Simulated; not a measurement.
Worked example: self-consistent single point of KHgAs (P6_3/mmc, 6 atoms in the cell) in the unnamed code.

Method of the run: r2SCAN, default PAW files made with PBE (plane waves; the unnamed code).

```
KHgAs
1.0
    4.50600     0.00000     0.00000
   -2.25300     3.90231     0.00000
    0.00000     0.00000     9.97600
As Hg K
2 2 2
Direct
  0.33333   0.66667   0.25000
  0.66667   0.33333   0.75000
  0.33333   0.66667   0.75000
  0.66667   0.33333   0.25000
  0.00000   0.00000   0.00000
  0.00000   0.00000   0.50000
```

Reference input (self-consistent single point, DFT, r2SCAN, plane waves, default PAW files made with PBE): basis.ecutwfc = 36.7 Ry; kpoints.mp_grid.grid = 6 6 3; hamiltonian.xc = r2scan; hamiltonian.pseudopotentials = {kind: paw} (the program's default PAW files); scf.occupations.method = fermi_dirac; scf.occupations.width = 0.0073 Ry. This run's input differs from it in these lines:

Unnamed-code input:
```diff
@@ -20,3 +20,3 @@
 scf:
-  occupations: { method: fermi_dirac, width: 0.0073 Ry }
+  occupations: { method: fermi_dirac, width: 0.0588 Ry }
 output:
```

The program printed (abridged):

```
SCF iter   1: F=—  HF=-40473.936278 eV  |F-HF|=—  |Δ(HF+E_count)|=         —  Δρ=6.61e-3  dr2=1.38e-1  dr2_τ=1.98e-2  ethr=1.77e-3  ⟨swp⟩=9.5  Hψ=5013  notcnv=0
all-band conjugate gradients solve this SCF's bands
preconditioner: auto → LDOS
SCF iter   2: F=—  HF=-40473.945792 eV  |F-HF|=—  |Δ(HF+E_count)|=   9.51e-3  Δρ=3.35e-3  dr2=1.78e-2  dr2_τ=4.20e-3  ethr=1.56e-4  ⟨swp⟩=2.0  Hψ=1792  notcnv=0
   [... lines left out ...]
SCF iter   5: F=—  HF=-40473.939595 eV  |F-HF|=—  |Δ(HF+E_count)|=   4.65e-6  Δρ=4.26e-5  dr2=2.85e-6  dr2_τ=1.55e-7  ethr=1.70e-7  ⟨swp⟩=2.7  Hψ=1874  notcnv=0
SCF iter   6: F=—  HF=-40473.939411 eV  |F-HF|=—  |Δ(HF+E_count)|=   1.85e-4  Δρ=1.26e-5  dr2=2.24e-7  dr2_τ=3.21e-8  ethr=3.24e-9  ⟨swp⟩=2.0  Hψ=1656  notcnv=0
SCF iter   7: F=-40473.939411 eV  HF=-40473.939411 eV  |F-HF|=1.05e-8  |Δ(HF+E_count)|=   8.96e-9  Δρ=3.08e-6  dr2=1.59e-8  dr2_τ=2.08e-9  ethr=1.14e-10  ⟨swp⟩=8.1  Hψ=4029  notcnv=0
SCF 1 converged in 7 iterations: F = -40473.939411 eV  dr2 = 1.59e-8
Free energy (F): -40473.939411 eV
Internal energy: -40469.913547 eV  (E = F + TS)
E sigma→0 (E₀):  -40471.926479 eV
Entropy (-TS):   -4.025864 eV (-670.977 meV/atom)
Fermi energy:    8.255721 eV
--- Forces (eV/Å), atoms counted from 1 ---
  atom   1  As    -0.00000000    -0.00000000     0.00000000
   [... zero for the other atoms too ...]
--- Stress (GPa, compression-positive) ---
        4.012356       0.000000       0.000000
       -0.000000       4.012356       0.000000
        0.000000       0.000000       0.686140
  P = ⅓ Tr σ = 2.9036 GPa (29.036 kbar)
  The stress holds the Pulay correction. Without it, at fixed plane waves, as pw.x and ABINIT print it: P = 2.8722 GPa
```

The run converged in 7 iterations. Against the reference run the free energy drops by 242 meV/atom and the pressure goes from 1.15 to 2.90 GPa.

The starting cell comes from a database of published, mostly measured structures (it also holds non-ambient and calculated ones), without a prior relaxation at this level. Spin-orbit coupling is off. The unnamed code's pressure includes its estimate of the finite-basis (Pulay) stress. The cutoff lies below the one recommended for these files. A gap is left out here, as mesh or smearing make it unsure.
